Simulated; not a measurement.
By PBEsol, the system below comes out a metal.

```yaml
crystal:
  lattice:
    - [2.92055, 0.00000, 0.00000]
    - [0.00000, 2.92055, 0.00000]
    - [0.00000, 0.00000, 2.92055]
  atoms:
    - { symbol: Zn, position: [0.50000, 0.50000, 0.50000] }
    - { symbol: Cu, position: [0.00000, 0.00000, 0.00000] }
```

Space group of this cell: Pm-3m, CsCl type. The cell is taken as given; by PBEsol its mean pressure is -1.7 GPa.

G/A is the ballistic (Sharvin) conductance per area of the perfect crystal, without scattering. The current runs along the normal of the first two printed vectors, the (001) plane. All runs by the program, plane waves and PAW, without spin-orbit coupling; the base is PBEsol.

```json
[
 {"run": "base", "mean pressure (GPa)": "-1.7", "G/A, both spins (10¹⁵ S/m²)": "1.06"},
 {"run": "all lengths scaled by 0.98", "mean pressure (GPa)": "7.4", "G/A, both spins (10¹⁵ S/m²)": "1.09"},
 {"run": "all lengths scaled by 1.02", "mean pressure (GPa)": "-8.3", "G/A, both spins (10¹⁵ S/m²)": "1.03"},
 {"run": "lengths across the current scaled by 0.98, ions clamped", "mean pressure (GPa)": "4.1", "G/A, both spins (10¹⁵ S/m²)": "___"},
 {"run": "lengths across the current scaled by 1.02, ions clamped", "mean pressure (GPa)": "-6.3", "G/A, both spins (10¹⁵ S/m²)": "1.04"},
 {"run": "lengths along the current scaled by 0.97, ions clamped", "mean pressure (GPa)": "2.6", "G/A, both spins (10¹⁵ S/m²)": "___"},
 {"run": "lengths along the current scaled by 1.03, ions clamped", "mean pressure (GPa)": "-5.2", "G/A, both spins (10¹⁵ S/m²)": "1.03"}
]
```

Q: Complete the blanks.

A: 
- lengths across the current scaled by 0.98, ions clamped, G/A, both spins (10¹⁵ S/m²): 1.07
- lengths along the current scaled by 0.97, ions clamped, G/A, both spins (10¹⁵ S/m²): 1.07
